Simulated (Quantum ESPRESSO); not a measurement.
# Habitual settings against a tight run: AlN (P6_3mc, 4 atoms in the cell)

Self-consistent single point.

```
CELL_PARAMETERS angstrom
      3.11076     0.00000     0.00000
     -1.55538     2.69399     0.00000
      0.00000     0.00000     4.98836
ATOMIC_POSITIONS crystal
  Al 0.66667 0.33333 0.49929
  Al 0.33333 0.66667 0.99929
  N  0.66667 0.33333 0.88071
  N  0.33333 0.66667 0.38071
```

Method of the run: revPBE, PseudoDojo standard norm-conserving (PBE) pseudopotentials (plane waves; Quantum ESPRESSO).

Base settings: ecutwfc = 85 Ry; occupations = smearing; smearing = fermi-dirac; degauss = 0.0036749 Ry; input_dft = revpbe; potentials = {Al: Al.upf, N: N.upf}; K_POINTS = automatic 10 10 6 0 0 0; conv_thr = 1e-08 Ry.

Tight run (finer mesh or higher cutoff; not a proven limit): ecutwfc: 85 Ry → 119 Ry; conv_thr: 1e-08 Ry → 7.3e-11 Ry; K_POINTS: automatic 10 10 6 0 0 0 → automatic 14 14 9 0 0 0. It gave top of the valence band (on the code's own zero) 7.15 eV; gap on the k-point mesh 4.25 eV; pressure 4.01 GPa; largest force (vector length) 0.007 eV/Å.

Quick runs, as changes from the base:
- A: ecutwfc: 85 Ry → 59 Ry; smearing: fermi-dirac → marzari-vanderbilt; degauss: 0.0036749 Ry → 0.019992 Ry; K_POINTS: automatic 10 10 6 0 0 0 → automatic 8 8 8 0 0 0
- B: ecutwfc: 85 Ry → 59 Ry; smearing: fermi-dirac → marzari-vanderbilt; degauss: 0.0036749 Ry → 0.036749 Ry; K_POINTS: automatic 10 10 6 0 0 0 → automatic 4 4 4 0 0 0
- C: ecutwfc: 85 Ry → 51 Ry; K_POINTS: automatic 10 10 6 0 0 0 → automatic 6 6 6 0 0 0
- D: ecutwfc: 85 Ry → 68 Ry; K_POINTS: automatic 10 10 6 0 0 0 → automatic 2 2 2 0 0 0
- E: ecutwfc: 85 Ry → 51 Ry; smearing: fermi-dirac → marzari-vanderbilt; degauss: 0.0036749 Ry → 0.0099958 Ry; K_POINTS: automatic 10 10 6 0 0 0 → automatic 3 3 3 0 0 0

Gaps are read on each run's own mesh, which may miss the band edges.

The count of work is k-points × plane waves × bands × iterations; it is no time. 

The starting cell comes from a database of computed structures (which also holds hypothetical and non-ambient phases and stackings), without a prior relaxation at this level. Its lattice was rescaled by a random factor within 2.5 % of one. In the base run, with a pressure of about 4 GPa the cell is away from its equilibrium volume at this level.

| run | energy less tight (meV/atom) | pressure less tight (GPa) | largest miss in a force vector (eV/Å) | gap on the mesh less tight (eV) | count of work / tight |
|---|---|---|---|---|---|
| A | 38.8 | -4.14 | 0.000 | -0.005 | 0.10 |
| B | 46.1 | -4.16 | 0.017 | -0.009 | 0.028 |
| C | 142.0 | -11.12 | 0.001 | -0.007 | 0.054 |
| D | 311.1 | 0.07 | 0.344 | -0.056 | 0.012 |
| E | 187.4 | -10.99 | 0.068 | -0.022 | 0.0097 |

Among the runs at the tight run's level, the energy misses run from 38.8 to 311.1 meV/atom.
